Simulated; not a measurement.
Density of states of CsK2 (P6_3/mmc, 12 atoms in the cell).

```
CsK2
1.0
    8.88914     0.00000     0.00000
   -4.44457     7.69822     0.00000
    0.00000     0.00000    14.46875
Cs K
4 8
Cartesian
  0.00000   5.13215   0.91153
  4.44457   2.56607   8.14591
  0.00000   5.13215   6.32285
  4.44457   2.56607  13.55722
  4.44457   5.12701   3.61719
 -2.21784   6.41262  10.85156
  2.22673   1.28560   3.61719
  0.00000   2.57121  10.85156
  6.66241   1.28560   3.61719
  2.21784   6.41262  10.85156
  0.00000   0.00000   0.00000
  0.00000   0.00000   7.23438
```

Method of the run: LDA (PW92), default PAW files made with PBE (plane waves).

SCF settings: basis.ecutwfc = 420 eV; kpoints.mp_grid.grid = 2 2 1; hamiltonian.xc = lda; hamiltonian.pseudopotentials = {kind: paw} (the program's default PAW files); scf.occupations.method = cold; scf.occupations.width = 0.136 eV. Keys of the DOS step: output.dos.nscf_kmesh.grid = 3 3 2; output.dos.method = {smearing: {sigma: 0.3}} eV.

The starting cell comes from a database of published, mostly measured structures (it also holds non-ambient and calculated ones), without a prior relaxation at this level. Its lattice was rescaled by a random factor within 2.5 % of one.

Total DOS (both spins), as means of the tabulated values in each energy bin; the zero is the program's Fermi level or highest filled level, and the curve is cut to this window. The 3 × 3 × 2 mesh is coarse for a metal, so the steps and bumps, and the value at the Fermi level, partly reflect the mesh and not the bands:

```
E (eV) | states/eV/cell
    -7.88 |  0.00
    -7.62 |  0.00
    -7.38 |  0.00
    -7.12 |  0.00
    -6.88 |  0.00
    -6.62 |  0.00
    -6.38 |  0.00
    -6.12 |  0.00
    -5.88 |  0.00
    -5.62 |  0.00
    -5.38 |  0.00
    -5.12 |  0.00
    -4.88 |  0.00
    -4.62 |  0.00
    -4.38 |  0.00
    -4.12 |  0.00
    -3.88 |  0.00
    -3.62 |  0.00
    -3.38 |  0.00
    -3.12 |  0.00
    -2.88 |  0.00
    -2.62 |  0.02
    -2.38 |  0.18
    -2.12 | ## 0.91
    -1.88 | ##### 2.58
    -1.62 | ####### 3.90
    -1.38 | ######## 4.11
    -1.12 | ########### 5.71
    -0.88 | ############## 7.75
    -0.62 | ############## 7.41
    -0.38 | ############# 7.05
    -0.12 | ################### 10.2
     0.12 | ######################### 13.5
     0.38 | ####################### 12.1
     0.62 | ####################### 12.1
     0.88 | ############################## 16.1
```

Keys are those of the program.
